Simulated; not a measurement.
## Li2O2, pressure series

Start from Li2O2 (space group P6_3/mmc, No. 194; a = 3.123 Å, c = 7.565 Å; with O–O pairs, as in a peroxide).

Cell and atoms are relaxed at each pressure.

Computed with Kohn–Sham DFT with the PBEsol functional, run with PAW and 420 eV plane waves, no spin-orbit coupling.

```json
[
 {"case": "base", "electron mass": "0.42 mₑ along c, 2.1 mₑ across (at Γ)", "c/a ratio": "2.422", "smallest direct gap": "2.21 eV"},
 {"case": "pressure −2 GPa", "electron mass": "0.41 mₑ along c, 2.0 mₑ across (at Γ)", "c/a ratio": "2.427", "smallest direct gap": "2.17 eV"},
 {"case": "pressure −1 GPa", "electron mass": "–", "c/a ratio": "2.424", "smallest direct gap": "2.19 eV"},
 {"case": "pressure 0.7 GPa", "electron mass": "0.42 mₑ along c, 2.2 mₑ across (at Γ)", "c/a ratio": "2.421", "smallest direct gap": "2.22 eV"},
 {"case": "pressure 1.5 GPa", "electron mass": "0.42 mₑ along c, 2.3 mₑ across (at Γ)", "c/a ratio": "2.419", "smallest direct gap": "2.24 eV"},
 {"case": "pressure 3 GPa", "electron mass": "0.42 mₑ along c, 2.4 mₑ across (at Γ)", "c/a ratio": "2.417", "smallest direct gap": "2.26 eV"},
 {"case": "pressure 5 GPa", "electron mass": "0.42 mₑ along c, 2.5 mₑ across (at Γ)", "c/a ratio": "2.414", "smallest direct gap": "2.30 eV"},
 {"case": "pressure 10 GPa", "electron mass": "0.42 mₑ along c, 3.0 mₑ across (at Γ)", "c/a ratio": "2.409", "smallest direct gap": "2.36 eV"}
]
```

Load acts through the strain it causes; cell and atoms are relaxed under it. Masses are band curvatures over ±0.01 Å⁻¹ around the edge. Whether these cells are dynamically stable was not tested. Competing high-pressure phases were not computed.
